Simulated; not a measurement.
**BiOF, response to strain and stress**

The reference is BiOF (space group P4/nmm, No. 129; a = 3.737 Å, c = 6.163 Å). Axes: x, y, z lie along a, b, c of the conventional cell.

Strains are applied to the cell and any free atomic positions relax; under stress the whole cell relaxes.

Levels (PAW): PBEsol (420 eV, no spin-orbit coupling); HSE06 (420 eV, no SOC).

Band gaps by level, all at the geometries relaxed with PBEsol:

| case | PBEsol | HSE06 |
|---|---|---|
| base | 3.17 eV | 4.53 eV |
| uniaxial stress, 0.5 GPa tension along x | 3.14 eV | ___ |
| uniaxial stress, 2 GPa tension along x | 3.04 eV | ___ |
| tensor shear ε_xy = −3.76 % | 3.09 eV | ___ |

Q: What belongs in the blanks?

A: 
- uniaxial stress, 0.5 GPa tension along x, HSE06: 4.50 eV
- uniaxial stress, 2 GPa tension along x, HSE06: 4.40 eV
- tensor shear ε_xy = −3.76 %, HSE06: 4.52 eV

Single points use the geometry relaxed with PBEsol. The hybrid gap comes from the SCF mesh plus the semilocal run's edge points and a few special points and is an upper bound. Spin-orbit coupling, missing from the scalar runs, can matter with Bi. Beyond what the load breaks, stability against distortions was not tested.
